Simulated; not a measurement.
ZnS under load (space group Imm2), the program with PBEsol with spin-orbit coupling, rigid bands. Condition of this run: uniaxial stress along [110] of -2 GPa (compression positive) (the target of the relaxation). Band gap 1.98 eV, N_c = 1.77e18 cm⁻³ and N_v = 2.34e19 cm⁻³ at 300 K, conductivity masses along z (a = (0.03, 2.71, 2.64) Å; b = (2.71, 0.03, 2.64) Å; c = (2.74, 2.74, 0.00) Å) of 0.177 mₑ (electrons) and 0.738 mₑ (holes). Take k_BT = 0.02585 eV.

Question: What thermal injection velocity √(2k_BT/πm) limits a ballistic channel along the direction named?

Answer: 1.28e7 cm/s for electrons and 6.26e6 cm/s for holes, a ratio of √(m_h/m_e) = 2.04, for dilute carriers.

Question: What built-in voltage has an abrupt junction with N_A = 1e16 and N_D = 1e17 cm⁻³, all dopants ionised?

Answer: V_bi = E_g/e − (k_BT/e) ln(N_c N_v/(N_A N_D)) = 1.98 − 0.02585 × 10.63 = 1.71 V, for the computed gap.

Question: Find the intrinsic carrier density and the intrinsic Fermi level.

Answer: n_i = √(N_c N_v) exp(−E_g/2k_BT) = 6.44e18 × exp(−38.29) = 1.5e2 cm⁻³. The level lies (k_BT/2) ln(N_v/N_c) = 33 meV from mid-gap (positive towards the conduction band). Each 0.1 eV added to the gap lowers n_i by a factor of 6.9.

Rigid bands with the computed gap; masses take one relaxation time for all states.
